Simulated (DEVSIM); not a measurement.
System: TiN/SiO2/p-Si capacitor, at 250 K.

```tsv
layer (left to right)	material	thickness (nm)	Na (cm⁻³)
1	SiO2	19.0	-
2	Si	4100	2e16
```

Metal gate on the left, work function 4.7 eV. Fixed charge at the semiconductor interface 3.1e10 cm⁻² (in units of +e); no interface traps.

This is a model device: material constants are rounded textbook-type values typed into the input, and sizes, dopings and lifetimes were drawn at random. Values at 300 K; Nc and Nv go as T^1.5, mobilities as T to minus their exponent, the gap by Varshni's rule with the affinity fixed.

```tsv
parameter	SiO2	Si
gap (eV)	9	1.124
affinity (eV)	0.9	4.05
permittivity	3.9	11.7
Nc (cm⁻³)	-	2.86e19
Nv (cm⁻³)	-	3.1e19
Varshni α (eV/K)	-	0.000473
Varshni β (K)	-	636
```

DEVSIM, 1D Poisson equation in equilibrium, Boltzmann statistics, complete ionisation; no quantum confinement or tunnelling. Metal contacts follow the ideal Schottky-Mott rule: no Fermi-level pinning, no interface dipoles.

The substrate doping was swept, all else fixed.

```csv
substrate doping (cm^-3),minimum of the low-frequency capacitance (μF/cm²),flat-band voltage (V),threshold voltage (band bending 2φF) (V)
1e15,0.0113,-0.30,0.49
2e15,0.0155,-0.31,0.54
4e15,0.0204,-0.33,0.61
1e16,0.0297,-0.35,0.74
2e16,0.0391,-0.36,0.88
4e16,0.0496,-0.38,1.08
```

From the first row to the last the minimum of the low-frequency capacitance goes from 0.0113 to 0.0496. From the first row to the last the flat-band voltage goes from -0.30 to -0.38.
